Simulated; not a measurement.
Start of a relaxation of rock-salt TiC (0 0 1) on zinc-blende InAs (0 0 1) (film strained to the substrate, started from cuts of the bulks and a machine-learned relaxation; slabs As6In5 and C12Ti12, which can lie off the formulas), prepared with a machine-learned potential:

```xyz
35
Lattice="4.3739 0.0000 -0.0242 0.0000 4.3739 0.0618 0.5550 0.0759 30.4627" Properties=species:S:1:pos:R:3 pbc="T T T"
As     4.3417     2.4254     4.1670
As     2.2211     0.8600     0.8044
As     4.3512     2.3022    10.4318
As     2.1513     0.1449     7.2914
As     4.8397     1.1655    16.6353
As     2.2317     0.0734    13.5381
In     4.3317     0.1765     5.7248
In     2.1463     2.9680     2.6993
In     4.3799     0.0967    11.9571
In     2.1503     2.3093     8.8885
In     2.6193     2.2592    15.1391
C      2.7010     1.1071    20.7156
C      0.5151     3.2955    20.7571
C      0.5039     1.1429    18.5523
C      2.6896     3.3246    18.5816
C      2.7302     1.0451    25.0340
C      0.5438     3.2316    25.0817
C      0.5302     1.0704    22.8954
C      2.7172     3.2558    22.9088
C      2.7595     0.9957    29.3727
C      0.5723     3.1809    29.4020
C      0.5588     1.0232    27.2153
C      2.7453     3.2082    27.2287
Ti     0.5147     1.1073    20.7794
Ti     2.7033     3.2933    20.7571
Ti     2.6865     1.1367    18.6521
Ti     0.5029     3.3257    18.6883
Ti     0.5431     1.0560    25.0425
Ti     2.7285     3.2417    25.0540
Ti     2.7167     1.0782    22.8907
Ti     0.5284     3.2664    22.9373
Ti     0.5729     0.9952    29.2806
Ti     2.7591     3.1777    29.2901
Ti     2.7453     1.0243    27.1506
Ti     0.5579     3.2144    27.2325
```

Level of theory: PBE (plane waves to 420 eV, PAW). No spin–orbit coupling; the runs are not spin-polarised. Its k-point mesh 7×7×1, Fermi–Dirac width 0.05 eV.

Held fixed: cell quantities a, b, gamma; free forces relaxed under 0.04 eV/Å.

Question: What does it relax into, and how much energy is released?

Answer: The energy falls by 0.888 eV, and the end has space group P1.

```xyz
35
Lattice="4.3730 0.0016 -0.0954 0.0009 4.3725 0.1293 0.0528 0.5624 29.3009" Properties=species:S:1:pos:R:3 pbc="T T T"
As     3.8945     2.7211     3.8167
As     2.8001     0.6180     1.0239
As     4.2405     2.5033    10.0069
As     2.0188     0.4487     6.8944
As     4.3674     1.3832    15.6907
As     2.1258     0.5816    13.0868
In     4.1824     0.4888     5.3032
In     1.5709     2.7662     2.2523
In     4.2778     0.2566    11.4944
In     2.0186     2.5906     8.5134
In     2.1574     2.8804    14.8491
C      2.2779     1.5051    19.7836
C      0.0923     3.6931    19.8939
C      0.0468     1.5852    17.7492
C      2.2294     3.7501    17.6423
C      2.3730     1.3768    24.1118
C      0.1894     3.5627    24.2339
C      0.1398     1.4430    22.0104
C      2.3265     3.6267    22.0101
C      2.4446     1.2527    28.3900
C      0.2963     3.4332    28.5774
C      0.2351     1.3136    26.3360
C      2.4223     3.4998    26.3509
Ti     0.0921     1.4999    19.8627
Ti     2.2796     3.6924    19.9038
Ti     2.2325     1.5767    17.7237
Ti     0.0471     3.7478    17.8229
Ti     0.1866     1.3770    24.1498
Ti     2.3729     3.5655    24.1741
Ti     2.3264     1.4437    21.9701
Ti     0.1398     3.6267    22.0725
Ti     0.2891     1.2526    28.4049
Ti     2.4543     3.4387    28.4159
Ti     2.4272     1.3141    26.2547
Ti     0.2341     3.4999    26.3474
```
